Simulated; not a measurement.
Surface energy of the (211) surface of rock-salt NaCl in its 1x1 cell (cut with top plane Cl + Na, bottom plane Cl + Na), outermost plane spacing 1.16 Å in the ideal cut, worked from total energies, which count from the potentials' own zero.

All values below come from PBE (plane waves to 420 eV, PAW).

Model: 22-atom slab, Cl11Na11, 11.6 Å thick at the start, 6x3x1 mesh, Fermi-Dirac 0.025 eV, dipole correction, all atoms relaxed; held to the start's symmetry, so lower structures may exist; no spin, no spin-orbit, no U.

| quantity | value |
|---|---|
| slab, Cl11Na11 | -28262.7917 eV |
| bulk cell, ClNa, on the slab's in-plane mesh | -2569.5550 eV |
| area of one face | 39.756 Å² |

What surface energy follows, as the mean over the slab's two faces?

the slab holds N = 11 bulk cells, so E(slab) − N·E(bulk) = 2.313 eV. Divided by 2A = 79.51 Å² this is 29.1 meV/Å², and with 1 eV/Å² = 16.02 J/m², γ = 0.47 J/m².
